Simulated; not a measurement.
Take GaAs in the zinc blende structure (space group F-43m, No. 216; a = 5.659 Å) as the base.

It is then changed as follows: Al replaces 33.3 % of the Ga, ordered in a cell of 6 atoms (starting symmetry P3m1) and fully relaxed.

The other end (x = 1) is AlAs in the zinc blende structure (space group F-43m, No. 216): 22.84 Å³/atom, gap 1.34 eV (both with PBEsol, which underestimates gaps).

Levels (PAW, earlier PAW set): PBEsol (420 eV, scalar-relativistic without spin-orbit coupling); HSE06 (420 eV, spin-orbit coupling left out); PBEsol+SOC (420 eV, with spin-orbit coupling).

One geometry, relaxed with PBEsol, under each level:

The valence-band top lists the three highest levels at Γ (Kramers pairs under SOC), from the VBM.

| level | band gap | valence-band top at Γ | electron mass | pressure |
|---|---|---|---|---|
| PBEsol | 0.72 eV | 0.00, 0.00, -0.02 eV | 0.055 mₑ along c, 0.044 mₑ across (at Γ) | 0.00 GPa |
| HSE06 | 1.67 eV | – | – | – |
| PBEsol+SOC | 0.62 eV | 0.00, -0.02, -0.33 eV | 0.053 mₑ along c, 0.043 mₑ across (at Γ) | 0.00 GPa |

Single points use the geometry relaxed with PBEsol. Differences between runs with and without spin-orbit coupling are approximate. Each cell is one ordered arrangement of few atoms, which overstates ordering effects compared with a random alloy. Masses are band curvatures over ±0.01 Å⁻¹ around the edge. No phonon test of stability was made.
